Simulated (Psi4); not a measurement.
Psi4 1.11, HF/def2-svp: Mg(Cl)(OH)(dme) (C[O]1CC[O](C)->[Mg]<-1([OH])[Cl]), 20 atoms. The geometry is a generated start, not checked to be a minimum at this level.

- task: energy
- method: scf
- basis: def2-svp
- memory: 3 GB
- maxiter: 100
- keys of the molecule block: symmetry c1
- scf_type: df (default)
- scf_initial_accelerator: adiis (default)
- e_convergence: 1e-06 (default)
- d_convergence: 1e-06 (default)
- basis functions: 189

```xyz
20

Mg     1.4106     0.1453     0.1913
Cl     1.4260    -1.7848     1.2140
O      2.5852     1.3465    -0.0268
H      3.4468     1.7269     0.0477
C     -0.5300     0.7442     2.3873
O     -0.2680     0.9015     1.0150
C     -1.2115     0.2779     0.1864
C     -0.7317     0.4823    -1.2420
O      0.4224    -0.2594    -1.5248
C      0.1907    -1.5964    -1.9027
H      0.2551     1.2799     2.9185
H     -0.4984    -0.3118     2.6743
H     -1.5085     1.1693     2.6416
H     -2.2041     0.7358     0.3255
H     -1.2742    -0.7933     0.4211
H     -0.4354     1.5296    -1.3414
H     -1.5295     0.2485    -1.9601
H     -0.2487    -2.1864    -1.0939
H      1.1628    -2.0212    -2.1461
H     -0.4597    -1.6342    -2.7850
```

With the defaults (damping_percentage = 0, level_shift = 0, level_shift_cutoff = 0.01, diis_start = 1, soscf = false, soscf_start_convergence = 0.01, diis_max_vecs = 10, guess = auto, which took SAD) it converges in 8 SCF iterations. One run each on 2 threads, with these changes:
- diis_start = 4
- damping_percentage = 60
- diis_max_vecs = 3
- level_shift = 0.5, level_shift_cutoff = 0.001
- soscf = true, soscf_start_convergence = 0.001
- diis_max_vecs = 6
- guess = huckel
- level_shift = 0.1, level_shift_cutoff = 0.001
- guess = sadno

**Question.** Name the settings that don't reach the solution of the defaults.

**Answer.** No convergence: damping_percentage = 60 (the run ends without SCF convergence in 100 iterations). The rest reach the solution of the defaults.

```
setting                                        SCF iterations  JK calls             end
---------------------------------------------  --------------  --------  --------------
soscf = true, soscf_start_convergence = 0.001               6        17   same solution
level_shift = 0.1, level_shift_cutoff = 0.001               7         8   same solution
the defaults                                                8         9   same solution
level_shift = 0.5, level_shift_cutoff = 0.001               8         9   same solution
diis_max_vecs = 6                                           8         9   same solution
diis_start = 4                                              9        10   same solution
diis_max_vecs = 3                                           9        10   same solution
guess = huckel                                              9        37   same solution
guess = sadno                                               9         9   same solution
damping_percentage = 60                                   100       101  no convergence
```

An SOSCF iteration holds several JK calls; a Hückel guess adds calls on atoms.
